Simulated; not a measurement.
Start of a relaxation of (C)6/(BN)2 zinc blende (110) superlattice on C:

```
CELL_PARAMETERS angstrom
      2.52547     0.00000     0.00000
      0.00000     3.57155     0.00000
      0.00000     0.00000    10.17403
ATOMIC_POSITIONS crystal
  C  0.00000 0.00000 0.00000
  C  0.50000 0.25000 0.00000
  C  0.50000 0.50000 0.12411
  C  0.00000 0.75000 0.12411
  C  0.00000 0.00000 0.24823
  C  0.50000 0.25000 0.24823
  C  0.50000 0.50000 0.37234
  C  0.00000 0.75000 0.37234
  C  0.00000 0.00000 0.49645
  C  0.50000 0.25000 0.49645
  C  0.50000 0.50000 0.62057
  C  0.00000 0.75000 0.62057
  B  0.00000 0.00000 0.74645
  N  0.50000 0.25000 0.74645
  B  0.50000 0.50000 0.87411
  N  0.00000 0.75000 0.87411
```

Calculation: PBE (plane waves to 420 eV, PAW). Scalar-relativistic, without spin–orbit coupling. Its k-point mesh 9×7×3, Fermi–Dirac width 0.01 eV.

Held fixed: cell quantities a, b, angles; free forces relaxed under 0.02 eV/Å.

**Question.** What does it relax into, and how much energy is released?

**Answer.** The energy falls by 0.168 eV, and the end has space group Pmn2_1, which the start had and the run cannot lower.

```
CELL_PARAMETERS angstrom
      2.52547     0.00000     0.00000
      0.00000     3.57155     0.00000
      0.00000     0.00000    10.17755
ATOMIC_POSITIONS crystal
  C  0.00000 0.99907 0.00114
  C  0.50000 0.24495 0.00063
  C  0.50000 0.49299 0.12452
  C  0.00000 0.74216 0.12360
  C  0.00000 0.99370 0.24790
  C  0.50000 0.24366 0.24861
  C  0.50000 0.49370 0.37267
  C  0.00000 0.74366 0.37195
  C  0.00000 0.99299 0.49605
  C  0.50000 0.24216 0.49696
  C  0.50000 0.49907 0.61942
  C  0.00000 0.74495 0.61994
  B  0.00000 0.01339 0.74727
  N  0.50000 0.27007 0.74522
  B  0.50000 0.51339 0.87330
  N  0.00000 0.77007 0.87535
```
